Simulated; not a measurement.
Worked example: self-consistent single point of AgGaS₂ (I-42d, 8 atoms in the cell) in the unnamed code.

Method: LDA (PW92), harder PAW files (source: dft) made with PBE (plane waves; the unnamed code).

```yaml
crystal:
  lattice:
    - [-2.94365, 2.94365, 5.26382]
    - [2.94365, -2.94365, 5.26382]
    - [2.94365, 2.94365, -5.26382]
  atoms:
    - { symbol: Ga, position: [0.50000, 0.50000, 0.00000] }
    - { symbol: Ga, position: [0.25000, 0.75000, 0.50000] }
    - { symbol: Ag, position: [0.00000, 0.00000, 0.00000] }
    - { symbol: Ag, position: [0.75000, 0.25000, 0.50000] }
    - { symbol: S, position: [0.87500, 0.83500, 0.46000] }
    - { symbol: S, position: [0.16500, 0.62500, 0.04000] }
    - { symbol: S, position: [0.37500, 0.41500, 0.54000] }
    - { symbol: S, position: [0.58500, 0.12500, 0.96000] }
```

Reference input (self-consistent single point, DFT, LDA (PW92), plane waves, harder PAW files (source: dft) made with PBE): basis.ecutwfc = 1020 eV; kpoints.mp_grid.grid = 5 5 5; hamiltonian.xc = lda; hamiltonian.pseudopotentials = {kind: paw, source: dft}; scf.occupations.method = gaussian; scf.occupations.width = 0.02 eV. This run's input differs from it in these lines:

Unnamed-code input:
```diff
@@ -15,3 +15,3 @@
 basis:
-  ecutwfc: 1020.0 eV
+  ecutwfc: 510.0 eV
 kpoints:
```

Output, abridged:

```
SCF iter   1: F=—  HF=-35066.039085 eV  |F-HF|=—  |Δ(HF+E_count)|=         —  Δρ=8.71e-2  dr2=2.37e0  ethr=3.10e-3  ⟨swp⟩=6.9  Hψ=4695  notcnv=0  defer=2
all-band conjugate gradients solve this SCF's bands
preconditioner: auto → Resta (q_TF=auto, 2.484 Å⁻¹)
SCF iter   2: F=—  HF=-35064.710157 eV  |F-HF|=—  |Δ(HF+E_count)|=    1.33e0  Δρ=2.86e-2  dr2=6.25e-1  ethr=2.28e-3  ⟨swp⟩=2.0  Hψ=2352  notcnv=0  defer=96
   [... lines left out ...]
SCF iter   6: F=—  HF=-35064.496328 eV  |F-HF|=—  |Δ(HF+E_count)|=   2.47e-4  Δρ=4.60e-4  dr2=2.47e-4  ethr=1.23e-6  ⟨swp⟩=2.0  Hψ=1758  notcnv=0  defer=98
SCF iter   7: F=—  HF=-35064.496253 eV  |F-HF|=—  |Δ(HF+E_count)|=   7.44e-5  Δρ=1.04e-4  dr2=1.62e-5  ethr=2.38e-7  ⟨swp⟩=2.1  Hψ=1849  notcnv=0  defer=98
SCF iter   8: F=—  HF=-35064.496026 eV  |F-HF|=—  |Δ(HF+E_count)|=   2.28e-4  Δρ=3.06e-5  dr2=1.08e-6  ethr=1.56e-8  ⟨swp⟩=2.1  Hψ=1815  notcnv=0  defer=98
SCF iter   9: F=-35064.496026 eV  HF=-35064.496026 eV  |F-HF|=1.47e-8  |Δ(HF+E_count)|=   1.40e-7  Δρ=3.84e-6  dr2=2.55e-8  ethr=9.62e-11  ⟨swp⟩=11.2  Hψ=6192  notcnv=0
SCF 1 converged in 9 iterations: F = -35064.496026 eV  dr2 = 2.55e-8
Free energy (F): -35064.496026 eV
Internal energy: -35064.496026 eV  (E = F + TS)
E sigma→0 (E₀):  -35064.496026 eV
Fermi energy:    7.144925 eV
--- Forces (eV/Å), atoms counted from 1 ---
  atom   1  Ga     0.00000000     0.00000000    -0.00000000
  atom   2  Ga     0.00000000     0.00000000     0.00000000
  atom   3  Ag     0.00000000     0.00000000     0.00000000
  atom   4  Ag     0.00000000    -0.00000000     0.00000000
  atom   5  S      0.15305901     0.00000000     0.00000000
  atom   6  S     -0.00000000    -0.15305901    -0.00000000
  atom   7  S     -0.15305901     0.00000000     0.00000000
  atom   8  S     -0.00000000     0.15305901     0.00000000
--- Stress (GPa, compression-positive) ---
       -7.984429      -0.000000       0.000000
       -0.000000      -7.984429       0.000000
        0.000000       0.000000      -6.481781
  P = ⅓ Tr σ = -7.4835 GPa (-74.835 kbar)
  The stress holds the Pulay correction. Without it, at fixed plane waves, as pw.x and ABINIT print it: P = -192.4503 GPa
```

The run converged in 9 iterations. Against the reference run the free energy goes up by 4.23 eV/atom, the pressure goes from -7.00 to -7.48 GPa, the largest force goes from 0.203 to 0.153 eV/Å and the gap on the mesh goes from 0.664 to 0.652 eV.

The starting cell has typed, rounded lattice constants, without a prior relaxation at this level. Its lattice was rescaled by a random factor within 2.5 % of one. The unnamed code's pressure includes its estimate of the finite-basis (Pulay) stress. Without the estimate this run gives -192.45 GPa. The cutoff lies below the one recommended for these files.
